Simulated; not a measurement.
Fault energy of cubic C on sliding a {111} glide plane along <110>

Cell of 6 layers at fixed height, atoms free along the normal alone. Materials are held in the type named, stable or not.

These are PBE (plane waves to 420 eV, PAW) values and carry that method's errors. Scalar-relativistic, without spin–orbit coupling; PBE gaps are too small against experiment.

```
slide (a/2<110>)  γ (mJ/m²)
----------------  ---------
0.1                    2628
0.2                    7464
0.3                   10819
0.4                     ___
```

Question: Some entries are withheld; supply them.

Answer: 
- 0.4, γ (mJ/m²): 13319
